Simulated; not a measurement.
The parent structure is TiSi$_{2}$ (space group Fddd, No. 70).

Space group Fddd, origin choice 1 (No. 70); a = 4.806 Å, b = 8.265 Å, c = 8.565 Å, α = β = γ = 90.00°

```tsv
atom	site	symmetry	x	y	z
Si	16f	.2.	0.0000	0.3370	0.0000
Ti	8a	222	0.0000	0.0000	0.0000
```
(The calculation used a cell of 6 atoms; values per cell refer to that cell.)

The other end (x = 1) is TiRu2 (space group Fddd, No. 70; a hypothetical phase, not in the database extracts checked): 14.66 Å³/atom, gap zero; this end may not be an ambient phase.

Level of theory: PBE (plane waves to 420 eV, PAW, no SOC).

Ru replaces a fraction x of Si; each row is one arrangement (x, atoms in the cell, starting space group or random), fully relaxed.

One change was made to it. Results:

The mixing energy amounts to -0.12 eV/atom (to 0.01 eV only: unlike meshes or grids) (against an end that may be hypothetical); the volume per atom increases by 0.34 Å³, from 14.18 Å³ to 14.52 Å³; the band gap remains zero.

Task: What was done to the base?
A. x(Ru) = 0.875, 12 atoms, P1
B. x(Ru) = 0.5, 12 atoms, P1
C. x(Ru) = 0.375, 12 atoms, P1

Result: A, x(Ru) = 0.875, 12 atoms, P1. For comparison, the volume per atom in the other runs: x(Ru) = 0.375, 12 atoms, P1 gives 14.40 Å³; x(Ru) = 0.5, 12 atoms, P1 gives 14.38 Å³.

These are small ordered cells, not random alloys; other orderings at the same x differ. No phonon test of stability was made. All final runs are without spin polarisation. The zero or small gap of TiRuSi can change with the level of theory.

The program is an electronic-structure code.
